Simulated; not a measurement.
## Cd, response to strain

The reference is Cd in the hcp (Mg type) structure (space group P6_3/mmc, No. 194; a = 3.029 Å, c = 5.759 Å; relaxed with 0.1 eV smearing).

Strains are applied to the cell and any free atomic positions relax.

The values are results of Kohn–Sham DFT with the PBE functional, run with PAW and 420 eV plane waves, no spin-orbit coupling, not measurements.

Notes on the quantities. energy relative to the base: free energy F; pressure: mean of the normal stresses, compression positive.

```
variant                   shortest interatomic distance  energy relative to the base  pressure
------------------------  -----------------------------  ---------------------------  --------
base                                            3.029 Å                   0 meV/atom   0.0 GPa
isotropic strain −3.00 %                        2.939 Å                 +30 meV/atom   5.3 GPa
isotropic strain −2.50 %                        2.954 Å                 +20 meV/atom   4.2 GPa
isotropic strain −2.00 %                        2.969 Å                 +13 meV/atom   3.2 GPa
isotropic strain −1.50 %                        2.984 Å                +6.9 meV/atom   2.3 GPa
isotropic strain −1.00 %                        2.999 Å                +3.0 meV/atom   1.5 GPa
isotropic strain +0.50 %                        3.045 Å                +0.7 meV/atom  -0.6 GPa
isotropic strain +1.50 %                        3.075 Å                +5.8 meV/atom  -1.7 GPa
isotropic strain +2.00 %                        3.090 Å                 +10 meV/atom  -2.1 GPa
isotropic strain +3.00 %                        3.120 Å                 +21 meV/atom  -2.9 GPa
```

No phonon test of stability was made.
